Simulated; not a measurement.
```
CELL_PARAMETERS angstrom
      3.97348     0.00000     0.00000
     -1.98674     3.44113     0.00000
      0.00000     0.00000    32.54000
ATOMIC_POSITIONS crystal
  Te 0.66667 0.33333 0.29571
  Pt 0.00000 0.00000 0.33978
  Te 0.33333 0.66667 0.38210
  Te 0.66667 0.33333 0.45701
  Pt 0.00000 0.00000 0.50000
  Te 0.33333 0.66667 0.54299
  Te 0.66667 0.33333 0.61790
  Pt 0.00000 0.00000 0.66022
  Te 0.33333 0.66667 0.70429
```

Calculation: PBE+D3(BJ) (plane waves to 420 eV, PAW). Scalar-relativistic, without spin–orbit coupling; with elements this heavy it can move edges by tenths of an eV. Its k-point mesh 12×12×1, Fermi–Dirac width 0.05 eV. A dipole correction is on.

Q: Name the layers and their stacking, and give its main results.

A: 3 layers of PtTe2, started at parallel, no shift (PtTe2 octahedral (1T); facing atoms over hollows or bridges).
```
Quantity                                                                Value
-----------------------------------------------------------  ----------------
step of the vacuum level across the stack (top less bottom)           0.00 eV
work functions of the lower and upper faces                  4.33 and 4.33 eV
```
